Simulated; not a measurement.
Some atoms of an NVE trajectory of WSe2 (2H layers), cell W32Se64, started from the crystal [in the run: it stayed crystalline; mean temperature 1127 K (target 1050 K); density 9.19 g/cm³, volume +2 % from the start crystal's; under uneven stress (diagonal components 1.3 GPa apart)]; time step 3.0 fs, velocity Verlet. These are PBE + D3(BJ), large-core Se (plane waves, PAW) values and carry that method's errors. On the run's last frame a denser k-mesh moved the forces by 0.037 eV/Å rms, the static pressure by -0.37 GPa and the free energy by -19 meV/atom, which is about how far such values are converged.

```
atom  mass (u)                 x y z (Å)                      v (Å/fs)                 F (eV/Å)
----  --------  ------------------------  ----------------------------  -----------------------
Se54    78.971  8.00038 5.06693 11.38274   -0.004336 0.002720 0.001776    1.4380 -2.7993 0.7312
Se56    78.971   6.27213 4.08629 1.16060   -0.006451 0.002693 0.001275     1.3988 0.3753 2.4930
Se73    78.971  11.56456 1.16292 4.89320   0.001166 0.000713 -0.004368  -0.4744 -0.1474 -0.1232
W84    183.840  11.42905 4.76703 3.29865  -0.000698 -0.001136 0.001977   -0.5224 3.3800 -1.5474
```

Problem. Give their positions one step later.

Solution. x' = x + vΔt + FΔt²/(2m), with 1 eV/(Å·u) = 0.0096485 Å/fs².
```json
[
 {"atom": "Se54", "x' y' z' (Å)": "7.98816 5.07355 11.38847"},
 {"atom": "Se56", "x' y' z' (Å)": "6.25355 4.09458 1.16579"},
 {"atom": "Se73", "x' y' z' (Å)": "11.56780 1.16498 4.88003"},
 {"atom": "W84", "x' y' z' (Å)": "11.42683 4.76443 3.30421"}
]
```
